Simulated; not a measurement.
Structure of molten Si16O24C12H32 (periodic cell): The frame is taken from the liquid, at a set temperature of 2200 K (mean kinetic temperature of the stretch 2258 K), run with the CHGNet potential and a short-range wall. O atoms were pushed apart under 1.9 Å during the dynamics, to hinder bonds among them. The volume is set by the preparation, not predicted. It is a model cell: composition and starting density were chosen by hand, and all elements were melted together. Levels lie close to the Fermi energy in this frame, and no moments were tried. The stretch lasted under a few ps.

```yaml
crystal:
  lattice:
    - [10.74911, 0.00000, 0.00000]
    - [0.00000, 10.74911, 0.00000]
    - [0.00000, 0.00000, 10.74911]
  atoms:
    - { symbol: Si, position: [0.64788, 0.79607, 0.53150] }
    - { symbol: Si, position: [0.42262, 0.73780, 0.44858] }
    - { symbol: Si, position: [0.47023, 0.29395, 0.10573] }
    - { symbol: Si, position: [0.81992, 0.02064, 0.82612] }
    - { symbol: Si, position: [0.34324, 0.42218, 0.55168] }
    - { symbol: Si, position: [0.47125, 0.18780, 0.45791] }
    - { symbol: Si, position: [0.71010, 0.22929, 0.09690] }
    - { symbol: Si, position: [0.58120, 0.04775, 0.73223] }
    - { symbol: Si, position: [0.09897, 0.29876, 0.90977] }
    - { symbol: Si, position: [0.96432, 0.18106, 0.59238] }
    - { symbol: Si, position: [0.44625, 0.94320, 0.27296] }
    - { symbol: Si, position: [0.07484, 0.99807, 0.71065] }
    - { symbol: Si, position: [0.69812, 0.88873, 0.34573] }
    - { symbol: Si, position: [0.77619, 0.55439, 0.35988] }
    - { symbol: Si, position: [0.27066, 0.85256, 0.08668] }
    - { symbol: Si, position: [0.23441, 0.25910, 0.11689] }
    - { symbol: O, position: [0.37840, 0.94898, 0.11143] }
    - { symbol: O, position: [0.37180, 0.85587, 0.36027] }
    - { symbol: O, position: [0.82415, 0.81788, 0.29734] }
    - { symbol: O, position: [0.76608, 0.13258, 0.19317] }
    - { symbol: O, position: [0.52973, 0.13412, 0.58292] }
    - { symbol: O, position: [0.85621, 0.29789, 0.03994] }
    - { symbol: O, position: [0.34689, 0.27007, 0.50825] }
    - { symbol: O, position: [0.95547, 0.98741, 0.54356] }
    - { symbol: O, position: [0.17412, 0.54433, 0.95400] }
    - { symbol: O, position: [0.19448, 0.16908, 0.99380] }
    - { symbol: O, position: [0.37631, 0.54407, 0.44839] }
    - { symbol: O, position: [0.58748, 0.90195, 0.24145] }
    - { symbol: O, position: [0.10953, 0.34918, 0.17459] }
    - { symbol: O, position: [0.49139, 0.43853, 0.62055] }
    - { symbol: O, position: [0.06166, 0.92559, 0.84936] }
    - { symbol: O, position: [0.21277, 0.01012, 0.66480] }
    - { symbol: O, position: [0.88338, 0.05946, 0.95044] }
    - { symbol: O, position: [0.63552, 0.90214, 0.65218] }
    - { symbol: O, position: [0.03545, 0.20433, 0.83105] }
    - { symbol: O, position: [0.19372, 0.38730, 0.81857] }
    - { symbol: O, position: [0.41710, 0.06611, 0.35811] }
    - { symbol: O, position: [0.05672, 0.63295, 0.71423] }
    - { symbol: O, position: [0.46993, 0.99408, 0.82918] }
    - { symbol: O, position: [0.56356, 0.64676, 0.96943] }
    - { symbol: C, position: [0.97115, 0.69442, 0.69059] }
    - { symbol: C, position: [0.85627, 0.13901, 0.45616] }
    - { symbol: C, position: [0.72232, 0.15014, 0.76589] }
    - { symbol: C, position: [0.84129, 0.44452, 0.50767] }
    - { symbol: C, position: [0.96269, 0.34414, 0.00756] }
    - { symbol: C, position: [0.84809, 0.78362, 0.17916] }
    - { symbol: C, position: [0.57335, 0.23507, 0.98664] }
    - { symbol: C, position: [0.91928, 0.96369, 0.65901] }
    - { symbol: C, position: [0.31673, 0.76143, 0.59433] }
    - { symbol: C, position: [0.24478, 0.48405, 0.87931] }
    - { symbol: C, position: [0.59716, 0.62248, 0.07283] }
    - { symbol: C, position: [0.03741, 0.40773, 0.09505] }
    - { symbol: H, position: [0.47974, 0.46391, 0.70671] }
    - { symbol: H, position: [0.71882, 0.20409, 0.85483] }
    - { symbol: H, position: [0.92150, 0.13141, 0.90526] }
    - { symbol: H, position: [0.17835, 0.01856, 0.34807] }
    - { symbol: H, position: [0.24284, 0.67715, 0.60094] }
    - { symbol: H, position: [0.22845, 0.43575, 0.60623] }
    - { symbol: H, position: [0.22188, 0.79264, 0.96662] }
    - { symbol: H, position: [0.75576, 0.17241, 0.40289] }
    - { symbol: H, position: [0.79115, 0.15931, 0.68335] }
    - { symbol: H, position: [0.16335, 0.01113, 0.43450] }
    - { symbol: H, position: [0.14218, 0.90109, 0.87353] }
    - { symbol: H, position: [0.37749, 0.74198, 0.69746] }
    - { symbol: H, position: [0.67330, 0.46637, 0.31355] }
    - { symbol: H, position: [0.33993, 0.52077, 0.88645] }
    - { symbol: H, position: [0.68420, 0.57331, 0.09485] }
    - { symbol: H, position: [0.94498, 0.76443, 0.16816] }
    - { symbol: H, position: [0.80314, 0.86508, 0.10548] }
    - { symbol: H, position: [0.79596, 0.40410, 0.58686] }
    - { symbol: H, position: [0.45663, 0.52090, 0.44495] }
    - { symbol: H, position: [0.76050, 0.05009, 0.16018] }
    - { symbol: H, position: [0.28527, 0.85594, 0.61788] }
    - { symbol: H, position: [0.75259, 0.72400, 0.58409] }
    - { symbol: H, position: [0.28813, 0.03017, 0.61165] }
    - { symbol: H, position: [0.93210, 0.46342, 0.54076] }
    - { symbol: H, position: [0.88434, 0.09665, 0.37630] }
    - { symbol: H, position: [0.82735, 0.36843, 0.44539] }
    - { symbol: H, position: [0.17547, 0.84991, 0.18544] }
    - { symbol: H, position: [0.56733, 0.30586, 0.90723] }
    - { symbol: H, position: [0.07342, 0.50460, 0.04096] }
    - { symbol: H, position: [0.84650, 0.54593, 0.23021] }
    - { symbol: H, position: [0.45326, 0.07124, 0.87190] }
    - { symbol: H, position: [0.49333, 0.42471, 0.06521] }
```

The numbers are results of PBE, scalar-relativistic without spin-orbit coupling (plane waves to 420 eV, PAW), not measurements. Sampling: the zone centre alone; Fermi-Dirac width 0.1 eV; no spin polarisation. One k-point is coarse where levels lie close to the Fermi energy, as here: forces can move by some tenths of an eV/Å on a denser mesh.

Q: What static pressure (without the ions' kinetic part) does the frame have on this sampling and cutoff?

A: 0.03 GPa

Q: Give the forces on the atoms.

A: 
```tsv
atom	Fx	Fy	Fz
Si1	-1.02	1.42	1.29
Si2	0.26	0.34	2.48
Si3	0.50	0.38	2.14
Si4	-1.47	-3.15	-4.78
Si5	4.00	-2.09	-0.86
Si6	0.07	-0.24	-1.75
Si7	-0.23	2.78	-2.78
Si8	0.84	-1.41	-4.82
Si9	0.73	0.14	1.57
Si10	-0.76	-1.10	-2.09
Si11	-0.57	3.42	-2.73
Si12	-1.16	0.29	3.21
Si13	0.99	0.50	1.79
Si14	-0.72	-0.97	0.87
Si15	-1.76	-2.00	-0.31
Si16	-0.27	-1.10	-0.47
O17	2.17	1.05	2.68
O18	-1.42	-3.60	0.94
O19	-0.18	-0.21	-0.46
O20	-0.04	-0.71	0.83
O21	0.43	-2.11	3.04
O22	-3.22	-1.83	0.12
O23	-0.61	1.73	-0.42
O24	-1.39	0.02	-2.38
O25	2.23	0.13	-2.57
O26	0.18	3.05	1.33
O27	-4.85	0.06	0.09
O28	0.08	0.06	-0.63
O29	1.62	-0.66	3.10
O30	-2.35	-0.08	0.18
O31	0.12	0.64	-1.39
O32	2.41	0.43	-1.02
O33	0.57	0.17	2.21
O34	-1.20	1.61	0.64
O35	-2.66	-4.00	-4.24
O36	1.58	0.48	0.55
O37	0.99	1.47	-0.06
O38	-1.65	1.24	-0.45
O39	1.34	0.65	-1.58
O40	0.28	-0.03	0.70
C41	1.44	-1.42	0.43
C42	-3.66	2.76	0.63
C43	-0.70	-1.51	0.53
C44	-0.84	0.92	-1.40
C45	-0.46	2.54	0.78
C46	-1.53	3.24	-2.05
C47	1.74	0.02	-0.65
C48	1.00	0.80	2.87
C49	1.16	-2.97	2.82
C50	-2.78	2.12	2.89
C51	-1.09	0.43	-1.02
C52	0.72	2.08	-3.09
H53	0.46	0.05	0.05
H54	-0.09	0.34	-1.38
H55	1.83	1.21	0.84
H56	-0.76	-0.27	3.77
H57	1.24	2.45	-0.24
H58	-1.83	0.70	1.01
H59	0.76	0.66	0.35
H60	1.91	-0.20	2.49
H61	-1.16	0.76	0.46
H62	0.46	0.33	-3.88
H63	1.57	-0.61	1.10
H64	-1.25	0.27	-3.10
H65	-0.08	0.12	0.25
H66	0.53	-0.96	-1.10
H67	0.81	-0.33	0.37
H68	0.87	-0.32	-0.46
H69	1.21	-2.71	1.40
H70	-1.44	0.72	0.81
H71	5.15	-0.78	-1.08
H72	0.22	-1.10	-0.25
H73	-0.41	-0.79	-0.64
H74	-0.10	-0.52	-0.09
H75	-1.98	0.02	1.03
H76	1.47	0.25	-0.28
H77	2.12	-1.62	-2.34
H78	0.92	-1.29	-0.97
H79	-0.25	0.04	0.06
H80	0.69	-1.13	0.64
H81	-0.52	-2.50	2.00
H82	0.28	0.10	0.95
H83	-0.63	0.53	1.23
H84	-0.89	0.82	0.34
```
(forces in eV/Å)
